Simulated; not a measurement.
The parent structure is BeTe in the zinc blende structure (space group F-43m, No. 216; a = 5.664 Å). Axes: x, y, z lie along the cube axes.

Calculations: PBE (plane waves to 420 eV, PAW, without spin-orbit coupling).

One thing is altered: the cell is stretched by 0.50 % along z with no lateral relaxation; the atoms relax in the strained cell.

Task: Predict the stress tensor and what it implies for the stiffness.

Result: Stress of the strained cell less that of the base (GPa, compression positive):
```
  -0.18    0.00    0.00
   0.00   -0.18    0.00
   0.00    0.00   -0.48
```

Then −Δσ_ii/ε with ε = 0.0050 gives relaxed-ion elastic constants: C33 ≈ 96 GPa.

Stability against distortions was not tested.

The program is a code for electronic structure.
